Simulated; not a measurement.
**PBE against r2SCAN: CsI, uniaxial stress, 2 GPa compression along x**

Base system: CsI in the CsCl type structure (space group Pm-3m, No. 221; a = 4.6669 Å). Axes: x, y, z lie along the cube axes.

(Cell as relaxed with PBE.)

Levels (PAW): PBE (420 eV, no spin-orbit coupling); r2SCAN (500 eV, no spin-orbit coupling).

Each level relaxes its own structure.

```
base                      PBE    r2SCAN
-------------------  --------  --------
volume per atom      50.82 Å³  48.99 Å³
lattice parameter a   4.667 Å   4.610 Å
band gap              3.69 eV   4.51 eV
```

Modification: uniaxial stress, 2 GPa compression along x, with the cell and atoms free to relax against it.

| quantity | PBE | r2SCAN |
|---|---|---|
| electron mass | 0.34 mₑ along x, 0.29 mₑ across (at Γ) | 1.1 mₑ along x, 0.38 mₑ across (at Γ) |
| shift of the gap caused by the change | -0.31 eV | -0.44 eV |
| shortest interatomic distance | 3.973 Å | 3.938 Å |

PBE's shift of the gap caused by the change lies 0.123 eV above r2SCAN's; PBE's shortest interatomic distance lies 0.0356 Å above r2SCAN's (0.9 %). Neither level is exact; r2SCAN is the comparison here, not a measurement.

Spin-orbit coupling, missing from the scalar runs, can matter with I. Load acts through the strain it causes; cell and atoms are relaxed under it. Masses are band curvatures over ±0.01 Å⁻¹ around the edge. Stability under load was not tested beyond the relaxation.
